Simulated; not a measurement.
```yaml
crystal:
  lattice:
    - [4.23665, 0.00000, 0.00000]
    - [-2.11833, 3.66905, 0.00000]
    - [0.00000, 0.00000, 27.67901]
  atoms:
    - { symbol: Hg, position: [0.00000, 0.00000, 0.00007] }
    - { symbol: S, position: [0.00000, 0.00000, 0.09392] }
    - { symbol: Hg, position: [0.33333, 0.66667, 0.12509] }
    - { symbol: S, position: [0.33333, 0.66667, 0.21881] }
    - { symbol: Hg, position: [0.66667, 0.33333, 0.25002] }
    - { symbol: S, position: [0.66667, 0.33333, 0.34378] }
    - { symbol: Hg, position: [0.00000, 0.00000, 0.37499] }
    - { symbol: S, position: [0.00000, 0.00000, 0.46875] }
    - { symbol: Hg, position: [0.33333, 0.66667, 0.49997] }
    - { symbol: S, position: [0.33333, 0.66667, 0.59372] }
    - { symbol: Hg, position: [0.66667, 0.33333, 0.62494] }
    - { symbol: S, position: [0.66667, 0.33333, 0.71869] }
    - { symbol: Hg, position: [0.00000, 0.00000, 0.74989] }
    - { symbol: S, position: [0.00000, 0.00000, 0.84364] }
    - { symbol: Hg, position: [0.33333, 0.66667, 0.87492] }
    - { symbol: S, position: [0.33333, 0.66667, 0.96881] }
```

Computed with PBE (plane waves to 420 eV, PAW). No spin–orbit coupling; with elements this heavy it can move edges by tenths of an eV. Its k-point mesh 12×12×2, Fermi–Dirac width 0.01 eV.

Question: This stack holds a planar fault. Which, and at what energy?

Answer: 1 × intrinsic fault in 3C of HgS (in a parent form that need not be the stable one), layers hcccccch; about 12 mJ/m² each.
